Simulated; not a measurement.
The starting structures come from a database of crystals and need not be the phases stable at ambient conditions.

Input:

```
CELL_PARAMETERS angstrom
      4.20360     0.00000     0.00000
      0.00000     4.20360     0.00000
      2.10180    -2.10180     2.97240
ATOMIC_POSITIONS crystal
  Mg 0.00000 0.00000 0.00000
  Te 0.50000 0.50000 0.00000
```

Space group of this cell: Fm-3m, rock salt. The cell is taken as given; by PBEsol its mean pressure is -1.0 GPa.

Computed with PBEsol (plane waves, PAW).

The current runs along the normal of the first two printed vectors; no spin-orbit coupling. Scaled by the factor s: all lengths (ions clamped). Meshes 10×10×10 and 8×8 across the current in all rows.

```tsv
s	mean pressure (GPa)	slowest mid-gap decay constant κ (1/Å)
0.98	2.2	?
1.00	-1.0	0.083
1.02	-3.3	0.075
```

**Question.** Take the slope of the slowest mid-gap decay constant κ against ln s from the two given rows, extrapolate to s = 0.98, and say what the run there gives.

**Answer.** Slope = (0.075 − 0.083) / ln 1.02 = -0.404 1/Å. The line gives 0.083 + (-0.404) × ln 0.98 = 0.091 1/Å. The run gives 0.089 1/Å. That agrees with the line within the rounding of the values and their interpolation between energies 0.05 eV apart, so no curvature can be read from it.
